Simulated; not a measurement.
Structure of amorphous B$_{22}$Li$_{14}$O$_{40}$ (periodic cell): The frame is taken from the quench, at a set temperature of 300 K (mean kinetic temperature of the stretch 335 K), run with the CHGNet potential and a short-range wall. O atoms were pushed apart under 1.9 Å during the dynamics, to hinder bonds among them. The volume is set by the preparation, not predicted. It is a model cell: composition and starting density were chosen by hand, and all elements were melted together. The stretch lasted under a few ps.

```
CELL_PARAMETERS angstrom
      9.43587     0.00000     0.00000
      0.00000     9.43587     0.00000
      0.00000     0.00000     9.43587
ATOMIC_POSITIONS crystal
  B  0.35720 0.91928 0.18837
  B  0.96577 0.23022 0.83546
  B  0.44644 0.15110 0.63652
  B  0.05731 0.20690 0.36092
  B  0.69566 0.47935 0.53530
  B  0.66172 0.70598 0.64850
  B  0.45780 0.22328 0.03857
  B  0.47918 0.69492 0.19035
  B  0.09765 0.99120 0.20563
  B  0.42150 0.01444 0.86218
  B  0.48612 0.62947 0.46366
  B  0.87038 0.26643 0.57440
  B  0.84848 0.39986 0.02347
  B  0.72929 0.78973 0.10532
  B  0.56686 0.09905 0.23932
  B  0.65147 0.15140 0.46837
  B  0.39669 0.48296 0.01977
  B  0.78307 0.81128 0.84708
  B  0.21975 0.61626 0.55765
  B  0.13584 0.89036 0.55704
  B  0.90170 0.82575 0.63029
  B  0.96624 0.76200 0.21746
  Li 0.30260 0.11835 0.39122
  Li 0.24137 0.24874 0.83657
  Li 0.44391 0.73679 0.87493
  Li 0.99297 0.51248 0.40796
  Li 0.12705 0.16350 0.62296
  Li 0.59614 0.42743 0.22679
  Li 0.27470 0.38006 0.47609
  Li 0.85672 0.21092 0.18875
  Li 0.68566 0.81301 0.38506
  Li 0.64575 0.55123 0.86390
  Li 0.38266 0.87933 0.60887
  Li 0.94688 0.50328 0.75088
  Li 0.23090 0.61367 0.24345
  Li 0.11707 0.94264 0.88816
  O  0.16776 0.28701 0.32769
  O  0.74877 0.15915 0.56659
  O  0.32247 0.90958 0.86307
  O  0.01558 0.09444 0.25851
  O  0.59832 0.72998 0.09975
  O  0.99074 0.21537 0.49390
  O  0.33519 0.58353 0.47584
  O  0.40621 0.55938 0.90318
  O  0.37246 0.33389 0.00752
  O  0.45859 0.10065 0.96805
  O  0.90275 0.29696 0.72006
  O  0.81371 0.39890 0.49786
  O  0.48607 0.04777 0.72403
  O  0.24137 0.01014 0.20240
  O  0.80697 0.77089 0.22623
  O  0.69075 0.11157 0.31993
  O  0.34221 0.78267 0.15966
  O  0.78517 0.76573 0.56609
  O  0.20375 0.01294 0.52617
  O  0.03422 0.65851 0.27727
  O  0.98961 0.88560 0.53729
  O  0.34619 0.25117 0.65295
  O  0.48822 0.97731 0.24089
  O  0.91001 0.83202 0.77823
  O  0.21173 0.76761 0.58441
  O  0.03986 0.87292 0.14650
  O  0.92075 0.27291 0.96940
  O  0.78135 0.38441 0.14923
  O  0.52529 0.21757 0.17070
  O  0.50131 0.71374 0.33546
  O  0.52918 0.73431 0.57796
  O  0.58755 0.50246 0.44815
  O  0.69907 0.55477 0.66117
  O  0.82529 0.51417 0.94032
  O  0.07419 0.13491 0.82331
  O  0.41991 0.54094 0.15297
  O  0.65760 0.76154 0.79437
  O  0.79015 0.84839 0.98868
  O  0.11894 0.52270 0.58480
  O  0.50579 0.15030 0.49282
```

The numbers are results of PBE, scalar-relativistic without spin-orbit coupling (plane waves to 420 eV, PAW), not measurements. Sampling: the zone centre alone; Fermi-Dirac width 0.02 eV; no spin polarisation.

Task: What static pressure (without the ions' kinetic part) does the frame have on this sampling and cutoff?

Result: 0.41 GPa

Task: List the forces that the calculation returns.

Result: 
```tsv
atom	Fx	Fy	Fz
B1	0.01	0.98	0.93
B2	-0.14	-0.26	0.72
B3	-1.23	2.44	-1.64
B4	0.49	-0.40	0.23
B5	1.64	-0.11	0.97
B6	0.34	-0.28	-0.51
B7	-0.76	-0.17	1.90
B8	-0.84	-0.74	-0.66
B9	-0.22	-0.54	-0.54
B10	-1.62	-1.14	-2.98
B11	0.00	0.82	-0.40
B12	-1.26	0.00	-1.17
B13	-1.73	0.49	-0.68
B14	-0.39	-1.41	-0.03
B15	0.14	-0.59	0.67
B16	-0.06	-1.51	-1.60
B17	0.60	1.39	-0.91
B18	-0.38	0.14	2.32
B19	-1.00	1.46	0.04
B20	0.35	0.58	-1.50
B21	-1.89	-0.36	-0.95
B22	-1.11	0.56	0.03
Li23	0.05	0.03	-0.20
Li24	0.51	0.37	0.00
Li25	-0.14	0.67	0.11
Li26	-0.30	-0.16	0.24
Li27	0.31	-0.19	0.34
Li28	0.64	0.00	0.24
Li29	-0.05	0.16	0.61
Li30	-0.30	-0.28	-0.21
Li31	-0.04	-0.15	0.11
Li32	0.18	-0.27	0.16
Li33	0.14	0.01	0.21
Li34	-0.52	-0.08	0.02
Li35	-0.05	0.26	0.01
Li36	-0.01	0.11	-0.05
O37	0.46	0.16	0.57
O38	1.02	0.91	1.06
O39	1.39	0.90	0.19
O40	-1.20	1.59	1.58
O41	-1.45	0.13	-0.59
O42	-0.02	0.03	-0.93
O43	1.43	-1.27	-0.46
O44	0.24	-0.70	-0.29
O45	-0.18	-0.34	-0.62
O46	0.37	0.05	0.30
O47	0.14	0.25	-0.10
O48	0.01	-0.36	0.28
O49	0.36	-1.72	1.65
O50	1.45	0.54	0.20
O51	2.01	0.42	0.37
O52	-1.02	0.18	1.20
O53	1.04	-0.51	-0.55
O54	-0.77	0.49	0.37
O55	0.80	-1.18	0.32
O56	0.45	-0.90	0.37
O57	1.21	0.14	0.53
O58	-0.61	-0.31	0.47
O59	-0.31	-0.27	-0.53
O60	0.44	-0.01	-0.96
O61	0.28	-0.24	0.63
O62	-0.43	-0.33	-0.20
O63	0.40	0.10	0.48
O64	0.23	-0.53	0.65
O65	-0.21	1.55	-1.05
O66	1.04	-0.53	0.45
O67	-0.14	-1.09	-0.12
O68	-1.95	0.40	-1.33
O69	-0.12	-0.27	0.59
O70	1.02	0.24	-1.07
O71	0.17	0.25	-0.28
O72	0.59	-0.06	1.48
O73	0.25	0.24	-0.26
O74	0.29	0.57	-0.65
O75	-0.47	-0.07	0.24
O76	0.44	-0.25	0.11
```
(forces in eV/Å)
